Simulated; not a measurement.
Cells marked so need not be the phases stable at ambient conditions, and some may be hypothetical.

No gap correction and no spin-orbit coupling; mid-gap values are interpolated between computed energies.

A. Ca3BiN (Pm-3m, anti-perovskite, not sure to be the ambient phase, 5 atoms a cell, 23.5 Å³ an atom, -2 GPa at this level), along the normal of (111)
B. CdCl2 (R-3m, not sure to be the ambient phase, 3 atoms a cell, 25.2 Å³ an atom), along the normal of (101)
C. Mg(RhO2)2 (Fd-3m, spinel, not sure to be the ambient phase, 14 atoms a cell, 11.2 Å³ an atom, -3 GPa at this level), along the normal of (001)
D. ZnSnO$_{3}$ (R-3, not sure to be the ambient phase, 10 atoms a cell, 11.9 Å³ an atom, -7 GPa at this level), along the normal of (001)
E. CaTiO3 (I4/mcm, not sure to be the ambient phase, 10 atoms a cell, 11.2 Å³ an atom, -3 GPa at this level), along the normal of (001)

Question: Order them by mid-gap decay constant of the slowest evanescent state (lowest first) at the level the program with PBEsol.

Answer: A (0.05 1/Å), D (0.13 1/Å), C (0.21 1/Å), E (0.26 1/Å), B (0.31 1/Å)
